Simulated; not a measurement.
```yaml
crystal:
  lattice:
    - [0.01822, 2.74696, 2.69610]
    - [2.67870, 0.02883, 2.68550]
    - [2.68767, 2.74533, 0.01985]
  atoms:
    - { symbol: P, position: [0.75015, 0.75140, 0.75034] }
    - { symbol: Ga, position: [0.99985, 0.99860, 0.99966] }
```

No spin polarisation.

All numbers come from Kohn–Sham DFT with the PBEsol functional, run with PAW and 420 eV plane waves, spin-orbit coupling left out, earlier PAW set. Γ-centred 11×11×11 mesh, Fermi–Dirac width 0.05 eV.

Task: Predict the gap character.

Result: Indirect, Γ → Γ–V (87 % along).

Task: Predict the band gap.

Result: 1.26 eV.

Task: What smallest direct gap does the calculation give?

Result: 1.94 eV.

Task: Predict the space group.

Result: P1 (No. 1).

The cells carry an imposed strain or load. No phonon test of stability was made. The cell was made from GaP in the zinc blende structure (space group F-43m, No. 216) by this change: strain tensor (xx, yy, zz, yz, xz, xy) = (−1.67, +0.45, −1.42, +0.56, +0.17, +0.50) %.
